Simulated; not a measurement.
SiH3 on the (111) surface of germanium (2x2 Ge adatom at T4; a constructed slab, bottom: 4 H on 4 bottom sites), one in a cell of 57 Å²: adsorption energies (eV for each) against SiH4(g) − ½ H2(g) (plane waves, PAW). Structures relaxed with PBE; the other functionals are single points on them, with slab and gas at the same level. No dispersion, zero-point or thermal terms. Rows are starts at which the adsorbate stayed; left out, since it moved away, changed or didn't bind there, or the run didn't converge: bridge Ge-Ge (span 4.7 Å); over Ge at depth 1.5 Å.

Set-up: 41 atoms, 13.7 Å thick at the start with caps and adatoms under the adsorbate (thin: gaps and levels are the slab's own); mesh 3x3x1; 0.01 eV smearing; dipole correction on; 20 atoms held, the rest relaxed; each run with such symmetry as its start has; spin-polarised, no spin-orbit, no U, no dispersion correction.

| site | PBE | RPBE | r2SCAN |
|---|---|---|---|
| top Ge | 0.10 | 0.13 | 0.14 |
| top Ge #2 | -0.48 | -0.33 | -0.72 |

RPBE moves the energies by 0.09 eV on average against PBE and puts 'top Ge #2' lowest, as PBE does. r2SCAN moves the energies by -0.10 eV on average against PBE and puts 'top Ge #2' lowest, as PBE does.

The program is an electronic-structure code.
